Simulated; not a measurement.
## Unnamed-code run on the (001) slab of Hf (cut from a parent of space group no. 194; 4 atoms in the cell): self-consistent single point

Level of theory: PBE, PAW files (plane waves; the unnamed code).

Input:

Unnamed-code input:
```yaml
crystal:
  lattice:
    - [3.242500, 0.000000, 0.000000]
    - [-1.621250, 2.808088, 0.000000]
    - [0.000000, 0.000000, 19.567600]
  atoms:
    - { symbol: Hf, position: [0.333333, 0.666667, 0.306629] }
    - { symbol: Hf, position: [0.666667, 0.333333, 0.435541] }
    - { symbol: Hf, position: [0.333333, 0.666667, 0.564459] }
    - { symbol: Hf, position: [0.666667, 0.333333, 0.693371] }
kpoints:
  mp_grid:
    grid: [9, 9, 1]
hamiltonian:
  xc: pbe
  pseudopotentials:
    paw: { folder: ./paw }
    kind: paw
scf:
  occupations:
    method: gaussian
    width: 0.05 eV
output:
  forces: true
  eigenvalues: true
  stress: true
```

Output, abridged:

```
WARN the atoms were moved onto the symmetric positions of the space group found under crystal.symmetry.tolerance 1.0e-5 (fractional …
WARN basis.ecutwfc = 420 eV, the default
WARN dft: RAYON_NUM_THREADS=1 ignored (pool sized by the plan → 1); use --threads N
Pseudopotentials: kind: paw
Pseudopotential: Hf, paw, valence charge 26
Crystal: 4 atoms, lattice volume = 178.167 Å³
Basis set: ecut = 420 eV, 3581 PW (Γ), exchange–correlation on 48×48×270 points (8 copies of the dense FFT grid, shifted against one another)
Bands: 63, of which v1, the nominal top of the filled ones, is band 52 counted from 1 (51 counted from 0)
Symmetry: 12 space group operations
Space group: P-3m1 (ITA 164), of the structure as read, at distance tolerance 5.6e-5 Å
k-points: 12 of 81
Initial density: superposition of atomic densities (neutral atoms: chi_scale 0, normalization atom)
Initial wavefunctions: pseudopotential atomic-orbital guess
Eigensolver: davidson
Functional: x = pbe(κ = 0.804, μ = 0.2195149727645171), c = pbe(β = 0.06672455060314922)
SCF iter   1: F=—  HF=-62888.952591 eV  |F-HF|=—  |Δ(HF+E_count)|=         —  Δρ=3.62e-2  dr2=3.79e1  ethr=3.10e-3  ⟨swp⟩=6.6  Hψ=2490  notcnv=0
all-band conjugate gradients solve this SCF's bands
preconditioner: auto → LDOS
SCF iter   2: F=—  HF=-62886.968755 eV  |F-HF|=—  |Δ(HF+E_count)|=    1.98e0  Δρ=2.04e-2  dr2=1.59e0  ethr=3.10e-3  ⟨swp⟩=3.5  Hψ=1632  notcnv=0  defer=55
SCF iter   3: F=—  HF=-62886.899820 eV  |F-HF|=—  |Δ(HF+E_count)|=   6.89e-2  Δρ=1.31e-2  dr2=9.72e-1  ethr=1.53e-3  ⟨swp⟩=3.6  Hψ=1501  notcnv=0  defer=55
SCF iter   4: F=—  HF=-62886.727578 eV  |F-HF|=—  |Δ(HF+E_count)|=   1.72e-1  Δρ=4.75e-3  dr2=1.82e-1  ethr=9.35e-4  ⟨swp⟩=2.5  Hψ=1237  notcnv=0  defer=34
SCF iter   5: F=—  HF=-62886.710202 eV  |F-HF|=—  |Δ(HF+E_count)|=   1.74e-2  Δρ=1.33e-3  dr2=6.84e-3  ethr=1.75e-4  ⟨swp⟩=3.3  Hψ=1272  notcnv=0  defer=35
SCF iter   6: F=—  HF=-62886.708547 eV  |F-HF|=—  |Δ(HF+E_count)|=   1.66e-3  Δρ=4.35e-4  dr2=6.62e-4  ethr=6.57e-6  ⟨swp⟩=2.6  Hψ=1473  notcnv=0  defer=31
SCF iter   7: F=—  HF=-62886.708644 eV  |F-HF|=—  |Δ(HF+E_count)|=   9.73e-5  Δρ=2.57e-4  dr2=1.32e-4  ethr=6.37e-7  ⟨swp⟩=2.2  Hψ=1235  notcnv=0  defer=31
SCF iter   8: F=—  HF=-62886.708637 eV  |F-HF|=—  |Δ(HF+E_count)|=   6.54e-6  Δρ=8.12e-5  dr2=1.78e-5  ethr=1.27e-7  ⟨swp⟩=2.4  Hψ=1346  notcnv=0  defer=31
SCF iter   9: F=—  HF=-62886.708592 eV  |F-HF|=—  |Δ(HF+E_count)|=   4.57e-5  Δρ=3.73e-5  dr2=3.12e-6  ethr=1.71e-8  ⟨swp⟩=2.4  Hψ=1462  notcnv=0  defer=31
SCF iter  10: F=—  HF=-62886.708590 eV  |F-HF|=—  |Δ(HF+E_count)|=   1.37e-6  Δρ=1.53e-5  dr2=1.07e-6  ethr=3.00e-9  ⟨swp⟩=2.3  Hψ=1382  notcnv=0  defer=31
SCF iter  11: F=-62886.708590 eV  HF=-62886.708590 eV  |F-HF|=4.01e-8  |Δ(HF+E_count)|=   1.23e-7  Δρ=4.97e-6  dr2=7.73e-8  ethr=9.62e-11  ⟨swp⟩=14.9  Hψ=5436  notcnv=0
SCF 1 converged in 11 iterations: F = -62886.708590 eV  dr2 = 7.73e-8
SCF converged after 11 iterations
Free energy (F): -62886.708590 eV
Harris-Foulkes:  -62886.708590 eV  (|F-HF|=4.01e-8)
Internal energy: -62886.700991 eV  (E = F + TS)
E sigma→0 (E₀):  -62886.704791 eV
Entropy (-TS):   -0.007599 eV (-1.900 meV/atom)
Fermi energy:    7.122786 eV
--- Per-component energies (eV) ---
  E_band       = -1195.009477
  E_kinetic    = 1627.061490
  E_local      = -112194.394545  (includes V_loc(G=0)·N_el)
  E_nonlocal   = 230.084204
  E_hartree    = 55191.025531
  E_xc         = -1061.866016
  E_vxc        = -1013.150359  (∫ρ·V_xc dr)
  E_paw        = -30783.036492  (= ΣΔE_a)
  E_vpaw       = -226.575614  (= ΣTr[D̂ρ^β])
  E_aug_tail   = 0.000326  (compensation charges beyond the density's cutoff)
  E_ewald      = 24104.424512
  E_smearing   = -0.007599  (= −TS)
  E_closure    = 0.000000  (closes the sum)
  Σ components = -62886.708590   (vs F -62886.708590, Δ=0.00e0)
--- Forces (eV/Å), atoms counted from 1 ---
  atom   1  Hf     0.00000000    -0.00000000     0.71026571
  atom   2  Hf     0.00000000     0.00000000    -0.90006788
  atom   3  Hf     0.00000000    -0.00000000     0.90006788
  atom   4  Hf    -0.00000000     0.00000000    -0.71026571
  max |Σ_I F_I| component: 0.00e0 eV/Å
--- Stress (GPa, compression-positive) ---
       -3.209451      -0.000000      -0.000000
       -0.000000      -3.209451      -0.000000
       -0.000000      -0.000000      -2.792258
  P = ⅓ Tr σ = -3.0704 GPa (-30.704 kbar)
  The stress holds the Pulay correction. Without it, at fixed plane waves, as pw.x and ABINIT print it: P = -3.0946 GPa
--- Band table (eV; the first three rows and the last of 12) ---
  k-point 0: bands = ["-55.2035", "-55.2035", "-54.7295", "-54.6956", "-24.0048", "-23.9613", "-23.5239", "-23.5239", "-23.5236", "-23.5236", "-23.5035", "-23.1329", "-23.1183", "-23.1183", "-23.0540", "-23.0540", "-5.1724", "-5.1724", "-5.1409", [...]
  k-point 1: bands = ["-55.2001", "-55.2001", "-54.7253", "-54.6932", "-23.9881", "-23.9524", "-23.5976", "-23.5845", "-23.5378", "-23.5374", "-23.4849", "-23.1936", "-23.1347", "-23.1171", "-23.1046", "-23.0641", "-5.1702", "-5.1702", "-5.1440", [...]
  k-point 2: bands = ["-55.1914", "-55.1914", "-54.7141", "-54.6872", "-23.9473", "-23.9316", "-23.7442", "-23.7324", "-23.5730", "-23.5723", "-23.4865", "-23.3286", "-23.2188", "-23.1747", "-23.1306", "-23.0906", "-5.1653", "-5.1653", "-5.1520", [...]
  k-point 11: bands = ["-55.1705", "-55.1705", "-54.6800", "-54.6800", "-23.8855", "-23.8855", "-23.8658", "-23.8658", "-23.8652", "-23.8623", "-23.4837", "-23.4701", "-23.4701", "-23.3498", "-23.2100", "-23.2100", "-5.1584", "-5.1584", "-5.1577", [...]
```

The run converged in 11 iterations.

The starting cell comes from a database of computed structures (which also holds hypothetical and non-ambient phases and stackings), without a prior relaxation at this level. The slab is cut from that crystal, and its faces are unrelaxed. Its lattice was rescaled in the plane by a random factor within 2.5 % of one. Spin-orbit coupling is off.
